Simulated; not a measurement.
**Fe2CoO4 as a hypothetical normal spinel, with all Co on tetrahedral and all Fe on octahedral sites (space group Fd-3m, No. 227; ferrimagnetic); real cobalt ferrite is a mostly inverse spinel**

```cif
data_Co2Fe4O8
_chemical_formula_sum 'Fe4 Co2 O8'
_space_group_name_H-M_alt 'P 1'
_space_group_IT_number 1
_cell_length_a 5.75594
_cell_length_b 5.75594
_cell_length_c 5.75594
_cell_angle_alpha 60.000
_cell_angle_beta 60.000
_cell_angle_gamma 60.000
loop_
_space_group_symop_operation_xyz
  'x, y, z'
loop_
_atom_site_label
_atom_site_type_symbol
_atom_site_fract_x
_atom_site_fract_y
_atom_site_fract_z
_atom_site_occupancy
Fe1 Fe 0.12500 0.12500 0.62500 1
Fe2 Fe 0.12500 0.62500 0.12500 1
Fe3 Fe 0.12500 0.12500 0.12500 1
Fe4 Fe 0.62500 0.12500 0.12500 1
Co1 Co 0.75000 0.75000 0.75000 1
Co2 Co 0.50000 0.50000 0.50000 1
O1 O 0.36911 0.36911 0.89266 1
O2 O 0.88089 0.35734 0.88089 1
O3 O 0.36911 0.36911 0.36911 1
O4 O 0.35734 0.88089 0.88089 1
O5 O 0.36911 0.89266 0.36911 1
O6 O 0.88089 0.88089 0.35734 1
O7 O 0.89266 0.36911 0.36911 1
O8 O 0.88089 0.88089 0.88089 1
```

All numbers come from DFT with PBEsol, PAW potentials and a 420 eV plane-wave cutoff, without spin-orbit coupling. Γ-centred 8×8×8 mesh, Fermi–Dirac width 0.05 eV.

```yaml
volume_per_atom: 9.63 Å³
density: 5.78 g/cm³
band_gap: zero
magnetic_state: ferrimagnetic
total_energy: -2318.838 eV/atom (σ→0; compares only within this code and set-up)
```

No phonon test of stability was made. The site moments ended at 2.7 μB on Fe and -2.1 μB on Co, well below those of high-spin Fe³⁺ and Co²⁺. The small volume and the zero gap belong to this reduced-moment state; a high-spin solution may exist and would be larger. Real cobalt ferrite is high-spin and insulating. No Hubbard U is applied and the magnetic state is the run's own (Fe2CoO4 ferrimagnetic); other magnetic orders, in this cell or larger ones, were not compared and can change the gap.
